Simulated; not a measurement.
Seebeck coefficient (μV/K, mean over directions) of p-type ZnSnO3 (R3c) against carrier density, PBEsol, rigid bands. Computed gap 1.25 eV; densities at which minority carriers matter at this gap, or further valleys turn the trend, are left out. Conductivity mass 3.4 mₑ (harmonic mean over directions), N_v = 5.2e20 cm⁻³ at 300 K.

```json
[
 {"hole density": "1e16 cm⁻³", "300 K": "1150", "500 K": "1213"},
 {"hole density": "1e17 cm⁻³", "300 K": "951", "500 K": "1014"},
 {"hole density": "1e18 cm⁻³", "300 K": "753", "500 K": "816"},
 {"hole density": "3e18 cm⁻³", "300 K": "658", "500 K": "?"},
 {"hole density": "1e19 cm⁻³", "300 K": "555", "500 K": "?"},
 {"hole density": "3e19 cm⁻³", "300 K": "460", "500 K": "523"},
 {"hole density": "1e20 cm⁻³", "300 K": "357", "500 K": "420"},
 {"hole density": "3e20 cm⁻³", "300 K": "265", "500 K": "326"},
 {"hole density": "1e21 cm⁻³", "300 K": "170", "500 K": "226"}
]
```

Problem. Some entries are withheld; supply them.

Solution. 
- 3e18 cm⁻³, 500 K: 721
- 1e19 cm⁻³, 500 K: 617

Rigid bands with a gap fixed in temperature, one relaxation time for all states, no polarons or phonon drag, and whether or not such doping can be reached. Spin-orbit coupling is left out; where it splits the top of the valence band, N_v and the p-type Seebeck coefficient come out somewhat high without it.

Computed structure with no diffraction record at hand here (it may be known, metastable or hypothetical): ZnSnO3 (R3c).
